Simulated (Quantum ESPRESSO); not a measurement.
## Sensitivity of a calculation on BaH₄O₃ (P2_1/m, 16 atoms in the cell) to its settings

```
BaH4O3
1.0
    6.26501     0.00000     0.00000
    0.00000     4.19053     0.00000
   -2.89114     0.00000     6.47648
Ba H O
2 8 6
Direct
  0.36404   0.25000   0.21145
  0.63596   0.75000   0.78855
  0.11945   0.75000   0.38355
  0.88055   0.25000   0.61645
  0.75119   0.75000   0.36958
  0.24881   0.25000   0.63042
  0.17267   0.55899   0.82035
  0.82733   0.44101   0.17965
  0.82733   0.05899   0.17965
  0.17267   0.94101   0.82035
  0.11759   0.75000   0.87530
  0.88241   0.25000   0.12470
  0.28518   0.75000   0.41658
  0.71482   0.25000   0.58342
  0.70208   0.75000   0.22115
  0.29792   0.25000   0.77885
```

Base run A: Quantum ESPRESSO with LDA (PZ), GBRV 1.5 ultrasoft (LDA) pseudopotentials, self-consistent single point.

Its settings: ecutwfc = 40 Ry; ecutrho = 200 Ry; occupations = fixed; potentials = {Ba: ba_lda_v1.uspp.F.UPF, H: h_lda_v1.4.uspp.F.UPF, O: o_lda_v1.2.uspp.F.UPF}; K_POINTS = automatic 3 4 3 0 0 0; nbnd = 34; conv_thr = 1e-10 Ry.

The starting cell comes from a database of computed structures (which also holds hypothetical and non-ambient phases and stackings), without a prior relaxation at this level. In the base run, forces exceed 1 eV/Å.

ΔF is the free energy per atom less that of run A. A dash stands where there is no value to compare (another energy zero or no entropy term, no result, no spin, no clean gap, or a mesh too coarse for one). Total energies depend on the potentials, the functional and any Hubbard or dispersion term, so they are compared only between runs that share all of them.

```json
[
 {"run": "A", "change": "base", "ΔF (meV/atom)": "0.00", "pressure (GPa)": "-1.29", "largest force (eV/Å)": "1.288", "gap on the mesh (eV)": "4.090", "k-points": "15"},
 {"run": "B", "change": "K_POINTS: automatic 3 4 3 0 0 0 → automatic 4 5 4 0 0 0", "ΔF (meV/atom)": "-0.01", "pressure (GPa)": "-1.29", "largest force (eV/Å)": "1.288", "gap on the mesh (eV)": "4.090", "k-points": "30"},
 {"run": "C", "change": "ecutwfc: 40 Ry → 55 Ry; ecutrho: 200 Ry → 440 Ry; pseudopotentials: {Ba: ba_lda_v1.uspp.F.UPF, H: h_lda_v1.4.uspp.F.UPF, O: o_lda_v1.2.uspp.F.UPF} → {Ba: Ba.pbe-spn-kjpaw_psl.1.0.0.UPF, H: H.pbe-rrkjus_psl.1.0.0.UPF, O: O.pbe-n-kjpaw_psl.0.1.UPF}; input_dft: default → wc [Wu-Cohen GGA]", "ΔF (meV/atom)": "–", "pressure (GPa)": "-0.52", "largest force (eV/Å)": "0.572", "gap on the mesh (eV)": "4.246", "k-points": "15"},
 {"run": "D", "change": "K_POINTS: automatic 3 4 3 0 0 0 → automatic 2 2 2 0 0 0", "ΔF (meV/atom)": "-0.52", "pressure (GPa)": "-1.34", "largest force (eV/Å)": "1.272", "gap on the mesh (eV)": "4.090", "k-points": "8"},
 {"run": "E", "change": "ecutwfc: 40 Ry → 85 Ry; ecutrho: 200 Ry → default; pseudopotentials: {Ba: ba_lda_v1.uspp.F.UPF, H: h_lda_v1.4.uspp.F.UPF, O: o_lda_v1.2.uspp.F.UPF} → {Ba: Ba.upf, H: H.upf, O: O.upf}; input_dft: default → pz", "ΔF (meV/atom)": "–", "pressure (GPa)": "-2.60", "largest force (eV/Å)": "0.787", "gap on the mesh (eV)": "4.028", "k-points": "15"},
 {"run": "F", "change": "ecutwfc: 40 Ry → 32 Ry; ecutrho: 200 Ry → 160 Ry", "ΔF (meV/atom)": "21.9", "pressure (GPa)": "-4.24", "largest force (eV/Å)": "1.281", "gap on the mesh (eV)": "4.089", "k-points": "15"},
 {"run": "G", "change": "conv_thr: 1e-10 Ry → 7.3e-12 Ry", "ΔF (meV/atom)": "0.00", "pressure (GPa)": "-1.28", "largest force (eV/Å)": "1.288", "gap on the mesh (eV)": "4.090", "k-points": "15"},
 {"run": "H", "change": "mixing_ndim: default → 2", "ΔF (meV/atom)": "0.00", "pressure (GPa)": "-1.28", "largest force (eV/Å)": "1.288", "gap on the mesh (eV)": "4.090", "k-points": "15"},
 {"run": "I", "change": "mixing_beta: default → 0.2; mixing_mode: default → local-TF", "ΔF (meV/atom)": "0.00", "pressure (GPa)": "-1.28", "largest force (eV/Å)": "1.288", "gap on the mesh (eV)": "4.090", "k-points": "15"}
]
```

Run D against A: The free energy hardly moves (within 1 meV/atom), the pressure moves little (-1.29 to -1.34 GPa), the largest force goes from 1.288 to 1.272 eV/Å and the gap on the mesh stays at 4.090 eV.

Run C against A: The pressure goes from -1.29 to -0.52 GPa, the largest force goes from 1.288 to 0.572 eV/Å and the gap on the mesh goes from 4.090 to 4.246 eV.

Run E against A: The pressure goes from -1.29 to -2.60 GPa, the largest force goes from 1.288 to 0.787 eV/Å and the gap on the mesh goes from 4.090 to 4.028 eV. The potentials of run E are PseudoDojo fully relativistic norm-conserving ones made for PBE, here used with LDA, so the two runs differ in more than the cutoff.

The pressure depends strongly on the cutoff: it is -4.24 GPa at 32 Ry (run F) and -1.29 GPa at 40 Ry (run A), and may not be converged at 40 Ry. The pressure differences of runs C and E from run A therefore can't be put down to the functional or the potentials alone.
